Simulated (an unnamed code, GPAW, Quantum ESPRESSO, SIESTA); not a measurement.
## Code comparison for AsPb₃ (P6_3/mmc, 8 atoms in the cell)

Self-consistent single point.

```
AsPb3
1.0
    6.91935     0.00000     0.00000
   -3.45967     5.99233     0.00000
    0.00000     0.00000     5.23918
As Pb
2 6
Cartesian
  3.45968   1.99744   1.30980
  0.00000   3.99489   3.92939
  1.80673   1.04312   3.92939
  1.65295   4.94922   1.30980
  0.00000   2.08623   1.30980
  3.45967   3.90610   3.92939
  5.11262   1.04312   3.92939
 -1.65295   4.94922   1.30980
```

Shared settings, as the unnamed code writes them: kpoints.mp_grid.grid = 5 5 5; scf.occupations.method = gaussian; scf.occupations.width = 0.0073 Ry. Potentials and cutoffs stand in the table.

```tsv
code	model	pressure (GPa)	largest force (eV/Å)	cutoff
Quantum ESPRESSO	PBEsol, GBRV 1.5 ultrasoft (PBESOL) pseudopotentials	0.20	0.005	40 Ry
SIESTA	GGA PBEsol, numerical atomic orbitals TZP, PseudoDojo PBEsol standard norm-conserving potentials (rewritten from UPF to PSML)	0.21	0.052	grid 400 Ry
unnamed code	PBEsol, PAW files made with PBE	0.31	0.004	default
GPAW	PBEsol, GPAW PAW datasets PBEsol (made by gpaw-setup)	-0.01	0.010	550 eV
```

No clean gap comes from Quantum ESPRESSO, SIESTA, the unnamed code and GPAW: levels at the Fermi energy touch, overlap or are partly filled at this smearing.

On the unnamed code's run: spin-orbit coupling is off.

The spread over the programs that give each value: pressure within 0.32 GPa; largest force within 0.048 eV/Å.

SIESTA uses small atom-centred bases, whose incompleteness enters pressures, forces and empty levels differently from a plane-wave cutoff. The unnamed code's pressure is given at a fixed set of plane waves, as the other plane-wave codes print theirs.

On the base mesh (3 3 3) the same programs gave: the unnamed code pressure 0.18 GPa; Quantum ESPRESSO pressure 0.08 GPa; GPAW pressure -0.11 GPa; SIESTA pressure 0.07 GPa. Forces hang on the mesh even more: in the unnamed code, one force component on a Pb atom has a size of 0.076 eV/Å on 3 3 3 and 0.003 eV/Å on 5 5 5. The small forces in the table are therefore not shown to be converged with the mesh.

The starting cell comes from a database of computed structures (which also holds hypothetical and non-ambient phases and stackings), without a prior relaxation at this level. Its lattice was rescaled by a random factor within 2.5 % of one.

Left out of this page: CP2K (on another mesh).

Keys are those of the unnamed code.
